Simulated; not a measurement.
Start from MoS₂ in the 2H-MoS2 type structure (space group P6_3/mmc, No. 194; a = 3.173 Å, c = 12.437 Å; layered, stacked along the Cartesian z axis).

Now apply this change: the layers are restacked (one layer a cell, next layer shifted by [0, 0], start P-6m2; shifts [u, v] are in units of the layer's in-plane vectors (at 120° in hexagonal layers), while a₁, a₂ are such vectors taken at 60°) and relaxed.

Levels (PAW, earlier PAW set): r2SCAN+rVV10 (500 eV, without spin-orbit coupling); HSE06 (420 eV, spin-orbit coupling left out).

The geometry is relaxed with r2SCAN+rVV10.

- r2SCAN+rVV10 band gap = 1.34 eV

Question: How does going to HSE06 change the band gap?

Answer: The band gap rises by 0.42 eV, from 1.34 eV to 1.76 eV.

Single points use the geometry relaxed with r2SCAN+rVV10. HSE06 was sampled on its mesh, a few special points and the semilocal edge points, so its gap is an upper bound. Whether these cells are dynamically stable was not tested.
